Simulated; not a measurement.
Subject: the energy of configuration A over configuration B. The value is E(A) − E(B).

Cell A: a slab of Si (diamond, Fd-3m) cut along (100), 70 atoms, rectangular cell of 7.74 × 15.47 Å (119.7 Å²), symmetry Pm within 0.02 Å, 9.9 Å thick under 16 Å of vacuum, in-plane vectors held at the crystal's; planes from bottom to top: H8 | Si8H8 | Si8 × 5 | Cl6, its two faces unlike (dipole correction applied); added, foreign or displaced atoms, above the top plane and below the bottom plane and within the planes: two times Si2Cl bound through Si to 2 Si at 2.35 Å; two times Si2Cl2 bound through Si to 2 Si at 2.36 Å; 12 times H bound to 1 Si at 1.50 Å; four times H bound to 1 Si at 1.51 Å; spin state with PBE: parallel moments, net moment 2.0 μB a cell, k-point mesh 3×2×1.
```yaml
crystal:
  lattice:
    - [7.73573, 0.00000, 0.00000]
    - [0.00000, 15.47147, 0.00000]
    - [0.00000, 0.00000, 25.53224]
  atoms:
    - { symbol: Si, position: [0.00023, 0.99096, 0.34991] }
    - { symbol: Si, position: [0.00043, 0.24497, 0.35000] }
    - { symbol: Si, position: [0.00023, 0.49096, 0.34991] }
    - { symbol: Si, position: [0.00043, 0.74497, 0.35000] }
    - { symbol: Si, position: [0.49977, 0.99096, 0.34991] }
    - { symbol: Si, position: [0.49957, 0.24497, 0.35000] }
    - { symbol: Si, position: [0.49977, 0.49096, 0.34991] }
    - { symbol: Si, position: [0.49957, 0.74497, 0.35000] }
    - { symbol: Si, position: [0.25000, 0.01306, 0.40033] }
    - { symbol: Si, position: [0.25000, 0.26854, 0.40030] }
    - { symbol: Si, position: [0.25000, 0.51306, 0.40033] }
    - { symbol: Si, position: [0.25000, 0.76854, 0.40030] }
    - { symbol: Si, position: [0.75000, 0.01380, 0.39996] }
    - { symbol: Si, position: [0.75000, 0.26962, 0.39969] }
    - { symbol: Si, position: [0.75000, 0.51380, 0.39996] }
    - { symbol: Si, position: [0.75000, 0.76962, 0.39969] }
    - { symbol: Si, position: [0.25000, 0.14060, 0.45007] }
    - { symbol: Si, position: [0.25000, 0.39059, 0.45692] }
    - { symbol: Si, position: [0.25000, 0.64060, 0.45007] }
    - { symbol: Si, position: [0.25000, 0.89059, 0.45692] }
    - { symbol: Si, position: [0.75000, 0.14153, 0.44946] }
    - { symbol: Si, position: [0.75000, 0.39134, 0.45664] }
    - { symbol: Si, position: [0.75000, 0.64153, 0.44946] }
    - { symbol: Si, position: [0.75000, 0.89134, 0.45664] }
    - { symbol: Si, position: [0.99967, 0.13789, 0.50176] }
    - { symbol: Si, position: [0.99979, 0.38821, 0.51141] }
    - { symbol: Si, position: [0.99967, 0.63789, 0.50176] }
    - { symbol: Si, position: [0.99979, 0.88821, 0.51141] }
    - { symbol: Si, position: [0.50033, 0.13789, 0.50176] }
    - { symbol: Si, position: [0.50021, 0.38821, 0.51141] }
    - { symbol: Si, position: [0.50033, 0.63789, 0.50176] }
    - { symbol: Si, position: [0.50021, 0.88821, 0.51141] }
    - { symbol: Si, position: [0.00015, 0.01917, 0.56020] }
    - { symbol: Si, position: [0.99958, 0.25676, 0.55989] }
    - { symbol: Si, position: [0.00015, 0.51917, 0.56020] }
    - { symbol: Si, position: [0.99958, 0.75676, 0.55989] }
    - { symbol: Si, position: [0.49985, 0.01917, 0.56020] }
    - { symbol: Si, position: [0.50042, 0.25676, 0.55989] }
    - { symbol: Si, position: [0.49985, 0.51917, 0.56020] }
    - { symbol: Si, position: [0.50042, 0.75676, 0.55989] }
    - { symbol: Si, position: [0.25000, 0.06117, 0.60586] }
    - { symbol: Si, position: [0.25000, 0.21669, 0.60701] }
    - { symbol: Si, position: [0.25000, 0.56117, 0.60586] }
    - { symbol: Si, position: [0.25000, 0.71669, 0.60701] }
    - { symbol: Si, position: [0.75000, 0.05935, 0.60754] }
    - { symbol: Si, position: [0.75000, 0.21639, 0.60721] }
    - { symbol: Si, position: [0.75000, 0.55935, 0.60754] }
    - { symbol: Si, position: [0.75000, 0.71639, 0.60721] }
    - { symbol: H, position: [0.00155, 0.03021, 0.29634] }
    - { symbol: H, position: [0.99980, 0.89523, 0.34055] }
    - { symbol: H, position: [0.00261, 0.27720, 0.29472] }
    - { symbol: H, position: [0.99926, 0.14802, 0.34505] }
    - { symbol: H, position: [0.00155, 0.53021, 0.29634] }
    - { symbol: H, position: [0.99980, 0.39523, 0.34055] }
    - { symbol: H, position: [0.00261, 0.77720, 0.29472] }
    - { symbol: H, position: [0.99926, 0.64802, 0.34505] }
    - { symbol: H, position: [0.49845, 0.03021, 0.29634] }
    - { symbol: H, position: [0.50020, 0.89523, 0.34055] }
    - { symbol: H, position: [0.49739, 0.27720, 0.29472] }
    - { symbol: H, position: [0.50074, 0.14802, 0.34505] }
    - { symbol: H, position: [0.49845, 0.53021, 0.29634] }
    - { symbol: H, position: [0.50020, 0.39523, 0.34055] }
    - { symbol: H, position: [0.49739, 0.77720, 0.29472] }
    - { symbol: H, position: [0.50074, 0.64802, 0.34505] }
    - { symbol: Cl, position: [0.25000, 0.26504, 0.68314] }
    - { symbol: Cl, position: [0.25000, 0.76504, 0.68314] }
    - { symbol: Cl, position: [0.75000, 0.01456, 0.68431] }
    - { symbol: Cl, position: [0.75000, 0.26169, 0.68371] }
    - { symbol: Cl, position: [0.75000, 0.51456, 0.68431] }
    - { symbol: Cl, position: [0.75000, 0.76169, 0.68371] }
```

Cell B: a slab of Si (diamond, Fd-3m) cut along (100), 70 atoms, rectangular cell of 7.74 × 15.47 Å (119.7 Å²), symmetry Pmm2 within 0.02 Å, 9.9 Å thick under 16 Å of vacuum, in-plane vectors held at the crystal's; planes from bottom to top: H16 | Si8 × 6 | Cl6, its two faces unlike (dipole correction applied); added, foreign or displaced atoms, above the top plane and below the bottom plane: Si2 bound through Si to 2 Si at 2.32 Å; two times Si2Cl2 bound through Si to 2 Si at 2.36 Å; Si2Cl2 bound through Si to 2 Si at 2.35 Å; 12 times H bound to 1 Si at 1.48 Å; four times H bound to 1 Si at 1.49 Å; spin state with PBE: run without spin, k-point mesh 3×2×1.
```yaml
crystal:
  lattice:
    - [7.73573, 0.00000, 0.00000]
    - [0.00000, 15.47147, 0.00000]
    - [0.00000, 0.00000, 25.53224]
  atoms:
    - { symbol: Si, position: [0.00491, 0.99272, 0.34594] }
    - { symbol: Si, position: [0.00491, 0.25728, 0.34594] }
    - { symbol: Si, position: [0.99806, 0.49777, 0.35356] }
    - { symbol: Si, position: [0.99806, 0.75223, 0.35356] }
    - { symbol: Si, position: [0.49509, 0.99272, 0.34594] }
    - { symbol: Si, position: [0.49509, 0.25728, 0.34594] }
    - { symbol: Si, position: [0.50194, 0.49777, 0.35356] }
    - { symbol: Si, position: [0.50194, 0.75223, 0.35356] }
    - { symbol: Si, position: [0.25000, 0.99401, 0.40081] }
    - { symbol: Si, position: [0.25000, 0.25599, 0.40081] }
    - { symbol: Si, position: [0.25000, 0.49770, 0.40486] }
    - { symbol: Si, position: [0.25000, 0.75230, 0.40486] }
    - { symbol: Si, position: [0.75000, 0.98983, 0.39652] }
    - { symbol: Si, position: [0.75000, 0.26017, 0.39652] }
    - { symbol: Si, position: [0.75000, 0.50025, 0.40604] }
    - { symbol: Si, position: [0.75000, 0.74975, 0.40604] }
    - { symbol: Si, position: [0.25000, 0.12500, 0.44926] }
    - { symbol: Si, position: [0.25000, 0.37479, 0.46017] }
    - { symbol: Si, position: [0.25000, 0.62500, 0.45460] }
    - { symbol: Si, position: [0.25000, 0.87521, 0.46017] }
    - { symbol: Si, position: [0.75000, 0.12500, 0.44147] }
    - { symbol: Si, position: [0.75000, 0.37511, 0.45924] }
    - { symbol: Si, position: [0.75000, 0.62500, 0.45681] }
    - { symbol: Si, position: [0.75000, 0.87489, 0.45924] }
    - { symbol: Si, position: [0.99175, 0.12500, 0.49813] }
    - { symbol: Si, position: [0.99900, 0.37536, 0.51415] }
    - { symbol: Si, position: [0.00171, 0.62500, 0.50725] }
    - { symbol: Si, position: [0.99900, 0.87464, 0.51415] }
    - { symbol: Si, position: [0.50825, 0.12500, 0.49813] }
    - { symbol: Si, position: [0.50100, 0.37536, 0.51415] }
    - { symbol: Si, position: [0.49829, 0.62500, 0.50725] }
    - { symbol: Si, position: [0.50100, 0.87464, 0.51415] }
    - { symbol: Si, position: [0.99336, 0.00837, 0.55917] }
    - { symbol: Si, position: [0.99336, 0.24163, 0.55917] }
    - { symbol: Si, position: [0.00027, 0.50536, 0.56462] }
    - { symbol: Si, position: [0.00027, 0.74464, 0.56462] }
    - { symbol: Si, position: [0.50664, 0.00837, 0.55917] }
    - { symbol: Si, position: [0.50664, 0.24163, 0.55917] }
    - { symbol: Si, position: [0.49973, 0.50536, 0.56462] }
    - { symbol: Si, position: [0.49973, 0.74464, 0.56462] }
    - { symbol: Si, position: [0.25000, 0.05300, 0.59757] }
    - { symbol: Si, position: [0.25000, 0.19700, 0.59757] }
    - { symbol: Si, position: [0.25000, 0.54585, 0.61205] }
    - { symbol: Si, position: [0.25000, 0.70415, 0.61205] }
    - { symbol: Si, position: [0.75000, 0.04712, 0.60903] }
    - { symbol: Si, position: [0.75000, 0.20288, 0.60903] }
    - { symbol: Si, position: [0.75000, 0.54625, 0.61166] }
    - { symbol: Si, position: [0.75000, 0.70375, 0.61166] }
    - { symbol: H, position: [0.00088, 0.07768, 0.31948] }
    - { symbol: H, position: [0.02188, 0.93341, 0.30046] }
    - { symbol: H, position: [0.02188, 0.31659, 0.30046] }
    - { symbol: H, position: [0.00088, 0.17232, 0.31948] }
    - { symbol: H, position: [0.00088, 0.57098, 0.31597] }
    - { symbol: H, position: [0.98875, 0.42074, 0.31945] }
    - { symbol: H, position: [0.98875, 0.82926, 0.31945] }
    - { symbol: H, position: [0.00088, 0.67902, 0.31597] }
    - { symbol: H, position: [0.49912, 0.07768, 0.31948] }
    - { symbol: H, position: [0.47812, 0.93341, 0.30046] }
    - { symbol: H, position: [0.47812, 0.31659, 0.30046] }
    - { symbol: H, position: [0.49912, 0.17232, 0.31948] }
    - { symbol: H, position: [0.49912, 0.57098, 0.31597] }
    - { symbol: H, position: [0.51125, 0.42074, 0.31945] }
    - { symbol: H, position: [0.51125, 0.82926, 0.31945] }
    - { symbol: H, position: [0.49912, 0.67902, 0.31597] }
    - { symbol: Cl, position: [0.25000, 0.49942, 0.68840] }
    - { symbol: Cl, position: [0.25000, 0.75058, 0.68840] }
    - { symbol: Cl, position: [0.75000, 0.99899, 0.68490] }
    - { symbol: Cl, position: [0.75000, 0.25101, 0.68490] }
    - { symbol: Cl, position: [0.75000, 0.50244, 0.68850] }
    - { symbol: Cl, position: [0.75000, 0.74756, 0.68850] }
```

All numbers come from an electronic-structure code, plane waves with PAW, the program's default PAW set, cutoff 420 eV, 500 eV for r2SCAN. The structures are at rest with PBE, within the held lattices; other levels are single points on them. HSE06 runs on coarser k-point meshes, mended by the PBE difference between the two meshes. Neutral cells; Fermi-Dirac smearing of at most 0.05 eV in the solids, energies taken to zero width. The lattices are those relaxed with PBE, so at other levels the solids can be strained, which adds to the spread. Larger cells are relaxed from a start prepared with the learned potential CHGNet, on a coarser mesh till forces fall under 0.03 eV/Å, which some starts already meet. A dispersion term (D3(BJ), or D4 for r2SCAN) was computed beside these levels and is taken off wherever the name lacks it. Nuclei at rest; no vibrational terms. Cells are local rest points, mostly with their start's symmetry. No search over spin orders was made beyond those shown. No correction for cell size. Cell B has symmetry Pmm2 within 0.02 Å and got no random move, so less symmetric positions, which may lie lower, weren't tried.

Q: What is the computed value (r2SCAN)?

A: -1.04 eV for A less B, so A lies lower. The cells differ on both faces. On top, A has two Si dimers with one Cl each, while B has one bare, unbuckled dimer. On the bottom, all SiH2 groups of A are canted the same way, while in B, held by its mirror planes, half are nearly upright and the rest are canted in opposite senses. The value includes both changes, so it is not the energy of the Cl arrangement alone.

Q: What do the other levels give, and how wide is the spread?

A: 
```
Functional  value (eV)  less r2SCAN
----------  ----------  -----------
PBE              -0.78         0.26
HSE06            -0.96         0.08
```

The levels shown span 0.26 eV, from r2SCAN (-1.04) to PBE (-0.78).
